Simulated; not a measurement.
Take SiS2 (space group Ibam, No. 72; a = 5.8031 Å, b = 9.8918 Å, c = 5.5455 Å; made of chains) as the base.

Structures relaxed with r2SCAN, no spin-orbit coupling.

Base:

Simulated powder pattern, Co Kα, λ = 1.79026 Å (kinematic, ideal powder, no thermal factors, no anomalous dispersion; the 14 strongest lines at most, above 2 %, up to 2θ = 90°):

| 2θ (°) | I/Imax (%) | hkl |
|---|---|---|
| 20.60 | 92 | (110) |
| 20.85 | 31 | (020) |
| 33.41 | 100 | (121) |
| 37.67 | 6.3 | (002) |
| 42.17 | 8.4 | (211) |
| 52.40 | 6.6 | (231) |
| 53.04 | 21 | (202) |
| 53.37 | 9.9 | (132) |
| 56.80 | 16 | (240) |
| 57.61 | 6.2 | (222) |
| 58.03 | 20 | (042) |
| 65.30 | 12 | (123) |
| 69.70 | 13 | (312) |
| 71.90 | 8.0 | (161) |

Now apply this change: a hydrostatic pressure of 18 GPa.

After the change:

Simulated powder pattern, Co Kα, λ = 1.79026 Å (kinematic, ideal powder, no thermal factors, no anomalous dispersion; the 14 strongest lines at most, above 2 %, up to 2θ = 90°):

```tsv
2θ (°)	I/Imax (%)	hkl
24.64	36	(110)
26.64	8.3	(020)
39.56	100	(121)
39.96	7.9	(002)
42.11	6.6	(200)
45.84	6.2	(130)
47.51	11	(112)
48.67	7.8	(022)
50.53	7.0	(220)
59.44	29	(202)
70.00	17	(042)
71.50	16	(240)
72.30	15	(123)
75.25	13	(321)
```

The indices refer to the base's conventional cell; one index is shown for lines that coincide.

Load acts through the strain it causes; cell and atoms are relaxed under it. Stability against distortions was not tested. Competing high-pressure phases were not computed. No dispersion term is included, though the crystal is made of layers, chains or molecules, so its spacings can come out too wide.
